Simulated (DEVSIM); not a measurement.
Structure: Co/SiO2/n-InP capacitor, at 300 K.

Layer 1 from the left is SiO2, thickness (nm) 31.0. Layer 2 from the left is InP, thickness (nm) 1400, Nd (cm⁻³) 1e16.

Metal gate on the left, work function 5 eV. Fixed charge at the semiconductor interface -7.7e10 cm⁻² (in units of +e); no interface traps.

The device is made up for the run: typed textbook-type constants, with dimensions and the other settings drawn at random. Values at 300 K.

SiO2: gap (eV) 9, affinity (eV) 0.9, permittivity 3.9. InP: gap (eV) 1.344, affinity (eV) 4.38, permittivity 12.5, Nc (cm⁻³) 5.7e17, Nv (cm⁻³) 1.1e19.

Model (solved in DEVSIM): 1D Poisson equation in equilibrium, Boltzmann statistics, complete ionisation; no quantum confinement or tunnelling. Metal contacts follow the ideal Schottky-Mott rule: no Fermi-level pinning, no interface dipoles.

Problem. What does the simulation give for the minimum of the low-frequency capacitance?

Solution. minimum of the low-frequency capacitance 0.0250 μF/cm².
